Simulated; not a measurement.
# How far PBE and r2SCAN part for CoSi2, biaxial strain +1.45 %, plane normal [111], relaxed out of plane

Consider CoSi₂ (space group Fm-3m, No. 225; a = 5.361 Å; not spin-polarised; relaxed with 0.1 eV smearing). Axes: x, y, z lie along the cube axes.

(Cell as relaxed with PBE.)

Levels (PAW): PBE (420 eV, no SOC); r2SCAN (500 eV, no spin-orbit coupling).

Each level relaxes its own structure.

| base | PBE | r2SCAN |
|---|---|---|
| volume per atom | 12.84 Å³ | 12.52 Å³ |
| lattice parameter a | 536.1 pm | 531.5 pm |
| band gap | zero | zero |

One thing is altered: biaxial strain +1.45 %, plane normal [111], relaxed out of plane (Cartesian); in-plane vectors clamped, the third vector and the atoms free.

| quantity | PBE | r2SCAN |
|---|---|---|
| energy relative to the base (free energy F) | +5.4 meV/atom | [?] |
| pressure (mean of the normal stresses, compression positive) | -3.0 GPa | [?] |
| ratio −ε⊥/ε∥ | 0.74 | [?] |

Question: Predict the r2SCAN column.

Answer: 
- energy relative to the base (free energy F), r2SCAN: +5.9 meV/atom
- pressure (mean of the normal stresses, compression positive), r2SCAN: -3.4 GPa
- ratio −ε⊥/ε∥, r2SCAN: 0.71

PBE's energy relative to the base lies 0.6 meV/atom below r2SCAN's; PBE's pressure lies 0.4 GPa above r2SCAN's; PBE's ratio −ε⊥/ε∥ lies 0.036 above r2SCAN's. Neither level is exact; r2SCAN is the comparison here, not a measurement.

Whether these cells are dynamically stable was not tested. Seeded moments were not kept for the base. The final runs are not spin-polarised. An odd electron count without spin: CoSi2.
